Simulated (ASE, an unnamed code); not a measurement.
A thermal frame of NiSi2 (fluorite type), cell Si64Ni32, begun in the crystal structure [in the CHGNet run: it stayed crystalline; mean temperature 301 K (target 300 K); density 4.73 g/cm³], from MD with the machine-learned potential CHGNet 0.3.0 in ASE at 300 K. DFT level: PBE (plane waves, PAW; the unnamed code).

| Property | Result |
|---|---|
| plane-wave cutoff | 420 eV |
| k-points | one point, (1/4, 1/4, 1/4) |
| Fermi-Dirac width | 0.086 eV |
| spin | not polarised; no spin-orbit coupling |

A check of the k-sampling: on the last frame of the same run a denser mesh moved the PBE forces by 0.044 eV/Å rms, the static pressure by -0.17 GPa and the free energy by -5 meV/atom. CHGNet's forces on these frames are only 0.42 times the DFT ones, so the atoms are displaced more than DFT's own dynamics would at this temperature.

```yaml
crystal:
  lattice:
    - [10.89073, 0.00000, 0.00000]
    - [0.00000, 10.89073, 0.00000]
    - [0.00000, 0.00000, 10.89073]
  atoms:
    - { symbol: Si, position: [0.13842, 0.37867, 0.34440] }
    - { symbol: Si, position: [0.15048, 0.14619, 0.37102] }
    - { symbol: Ni, position: [0.98871, 0.00309, 0.97801] }
    - { symbol: Si, position: [0.13725, 0.12334, 0.09824] }
    - { symbol: Si, position: [0.13281, 0.39553, 0.09689] }
    - { symbol: Ni, position: [0.02202, 0.24793, 0.21823] }
    - { symbol: Si, position: [0.40631, 0.37923, 0.10792] }
    - { symbol: Si, position: [0.36220, 0.13682, 0.11536] }
    - { symbol: Ni, position: [0.24469, 0.01758, 0.23836] }
    - { symbol: Si, position: [0.38475, 0.13356, 0.36771] }
    - { symbol: Si, position: [0.38794, 0.39327, 0.34346] }
    - { symbol: Ni, position: [0.25232, 0.26461, 0.98827] }
    - { symbol: Si, position: [0.13861, 0.41298, 0.86864] }
    - { symbol: Si, position: [0.11994, 0.14072, 0.86791] }
    - { symbol: Ni, position: [0.02593, 0.02241, 0.48030] }
    - { symbol: Si, position: [0.15559, 0.14710, 0.62418] }
    - { symbol: Si, position: [0.14102, 0.39858, 0.62516] }
    - { symbol: Ni, position: [0.02341, 0.27835, 0.74009] }
    - { symbol: Si, position: [0.40344, 0.40063, 0.61048] }
    - { symbol: Si, position: [0.38285, 0.15034, 0.61802] }
    - { symbol: Ni, position: [0.25982, 0.00630, 0.74206] }
    - { symbol: Si, position: [0.37264, 0.13384, 0.85687] }
    - { symbol: Si, position: [0.40293, 0.37808, 0.87457] }
    - { symbol: Ni, position: [0.27719, 0.28574, 0.49341] }
    - { symbol: Si, position: [0.14472, 0.88564, 0.37782] }
    - { symbol: Si, position: [0.14195, 0.62319, 0.35798] }
    - { symbol: Ni, position: [0.00074, 0.52969, 0.99298] }
    - { symbol: Si, position: [0.14050, 0.63993, 0.11926] }
    - { symbol: Si, position: [0.12739, 0.89010, 0.11341] }
    - { symbol: Ni, position: [0.01830, 0.76095, 0.25446] }
    - { symbol: Si, position: [0.38283, 0.89117, 0.12776] }
    - { symbol: Si, position: [0.39104, 0.64787, 0.11553] }
    - { symbol: Ni, position: [0.26860, 0.51347, 0.21553] }
    - { symbol: Si, position: [0.37605, 0.61736, 0.36413] }
    - { symbol: Si, position: [0.36991, 0.89756, 0.37007] }
    - { symbol: Ni, position: [0.25963, 0.77608, 0.99484] }
    - { symbol: Si, position: [0.14279, 0.88652, 0.86596] }
    - { symbol: Si, position: [0.13354, 0.65914, 0.85899] }
    - { symbol: Ni, position: [0.01312, 0.49441, 0.47679] }
    - { symbol: Si, position: [0.14299, 0.62324, 0.59901] }
    - { symbol: Si, position: [0.13727, 0.88788, 0.62410] }
    - { symbol: Ni, position: [0.01467, 0.75339, 0.72188] }
    - { symbol: Si, position: [0.38947, 0.88862, 0.62161] }
    - { symbol: Si, position: [0.39089, 0.65176, 0.62116] }
    - { symbol: Ni, position: [0.29404, 0.53122, 0.76030] }
    - { symbol: Si, position: [0.40639, 0.64324, 0.87337] }
    - { symbol: Si, position: [0.39571, 0.88086, 0.87653] }
    - { symbol: Ni, position: [0.26638, 0.75241, 0.49630] }
    - { symbol: Si, position: [0.62526, 0.37251, 0.35156] }
    - { symbol: Si, position: [0.63429, 0.12963, 0.37294] }
    - { symbol: Ni, position: [0.50179, 0.01342, 0.97347] }
    - { symbol: Si, position: [0.63247, 0.13039, 0.09981] }
    - { symbol: Si, position: [0.64260, 0.38015, 0.10939] }
    - { symbol: Ni, position: [0.51203, 0.24049, 0.22478] }
    - { symbol: Si, position: [0.89538, 0.38019, 0.09254] }
    - { symbol: Si, position: [0.87104, 0.14634, 0.12908] }
    - { symbol: Ni, position: [0.75774, 0.00745, 0.22237] }
    - { symbol: Si, position: [0.89170, 0.13390, 0.35661] }
    - { symbol: Si, position: [0.88580, 0.38463, 0.34443] }
    - { symbol: Ni, position: [0.76953, 0.27141, 0.97889] }
    - { symbol: Si, position: [0.62519, 0.39449, 0.85652] }
    - { symbol: Si, position: [0.64085, 0.14402, 0.86983] }
    - { symbol: Ni, position: [0.49469, 0.01169, 0.48482] }
    - { symbol: Si, position: [0.63070, 0.14503, 0.61159] }
    - { symbol: Si, position: [0.64157, 0.38786, 0.61081] }
    - { symbol: Ni, position: [0.52393, 0.26175, 0.74598] }
    - { symbol: Si, position: [0.88717, 0.37920, 0.58400] }
    - { symbol: Si, position: [0.90763, 0.14576, 0.60490] }
    - { symbol: Ni, position: [0.76525, 0.02496, 0.70717] }
    - { symbol: Si, position: [0.88465, 0.15435, 0.85364] }
    - { symbol: Si, position: [0.88058, 0.39796, 0.84580] }
    - { symbol: Ni, position: [0.75263, 0.26402, 0.47421] }
    - { symbol: Si, position: [0.63118, 0.89368, 0.34780] }
    - { symbol: Si, position: [0.65179, 0.63644, 0.35449] }
    - { symbol: Ni, position: [0.52676, 0.52088, 0.99172] }
    - { symbol: Si, position: [0.65609, 0.63896, 0.11330] }
    - { symbol: Si, position: [0.63404, 0.87456, 0.08043] }
    - { symbol: Ni, position: [0.51479, 0.76923, 0.23909] }
    - { symbol: Si, position: [0.89830, 0.87162, 0.12142] }
    - { symbol: Si, position: [0.87905, 0.64151, 0.12155] }
    - { symbol: Ni, position: [0.77504, 0.51609, 0.24246] }
    - { symbol: Si, position: [0.89115, 0.63182, 0.36077] }
    - { symbol: Si, position: [0.89430, 0.89778, 0.35728] }
    - { symbol: Ni, position: [0.77004, 0.75717, 0.96995] }
    - { symbol: Si, position: [0.64486, 0.89170, 0.85536] }
    - { symbol: Si, position: [0.63530, 0.63151, 0.85236] }
    - { symbol: Ni, position: [0.52111, 0.51660, 0.47256] }
    - { symbol: Si, position: [0.64117, 0.63903, 0.59290] }
    - { symbol: Si, position: [0.64749, 0.90997, 0.59315] }
    - { symbol: Ni, position: [0.52789, 0.77698, 0.73519] }
    - { symbol: Si, position: [0.89344, 0.87821, 0.60507] }
    - { symbol: Si, position: [0.89621, 0.63187, 0.59216] }
    - { symbol: Ni, position: [0.76116, 0.51569, 0.71884] }
    - { symbol: Si, position: [0.88611, 0.63532, 0.85628] }
    - { symbol: Si, position: [0.88150, 0.89134, 0.84843] }
    - { symbol: Ni, position: [0.76435, 0.77834, 0.48523] }
```

Forces from the machine-learned potential CHGNet 0.3.0 on some atoms (eV/Å):

| atom | Fx Fy Fz |
|---|---|
| Ni30 | 0.204 -0.055 0.071 |
| Si35 | 0.150 -0.499 -0.227 |
| Si50 | -0.033 -0.103 -0.410 |
| Si52 | 0.004 -0.051 0.042 |
| Si83 | -0.240 -0.111 0.098 |
| Si86 | 0.275 0.306 -0.193 |

**Question.** Give the DFT forces on the same atoms (eV/Å), the static pressure (no kinetic part).

**Answer.** 
| atom | Fx Fy Fz |
|---|---|
| Ni30 | 0.347 -0.324 -0.405 |
| Si35 | 0.851 -1.247 -0.628 |
| Si50 | -0.293 -0.324 -1.272 |
| Si52 | 0.313 -0.144 0.175 |
| Si83 | -0.335 -0.283 0.311 |
| Si86 | 1.069 0.567 -0.352 |
* **static pressure (no kinetic part)**: 3.14 GPa
